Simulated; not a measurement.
A structure of Ir 7H (hcccchc) (a stacking that need not occur in nature) off equilibrium:

```
CELL_PARAMETERS angstrom
      2.73711     0.00000     0.00000
     -1.36855     2.37040     0.00000
      0.00000     0.00000    15.64387
ATOMIC_POSITIONS crystal
  Ir 0.00000 0.00000 0.00000
  Ir 0.66667 0.33333 0.14286
  Ir 0.33333 0.66667 0.28571
  Ir 0.00000 0.00000 0.42857
  Ir 0.66667 0.33333 0.57143
  Ir 0.33333 0.66667 0.71429
  Ir 0.66667 0.33333 0.85714
```

Calculation: PBE (plane waves to 420 eV, PAW). No spin–orbit coupling. Its k-point mesh 21×21×3, Fermi–Dirac width 0.05 eV.

### Question
What forces act on the atoms (eV/Å, in the order given), and what is the pressure?

### Answer
```
atom     Fx     Fy      Fz
----  -----  -----  ------
Ir1   0.000  0.000  -0.106
Ir2   0.000  0.000   0.177
Ir3   0.000  0.000  -0.096
Ir4   0.000  0.000   0.096
Ir5   0.000  0.000  -0.177
Ir6   0.000  0.000   0.106
Ir7   0.000  0.000   0.000
```

Pressure: 0.36 GPa.
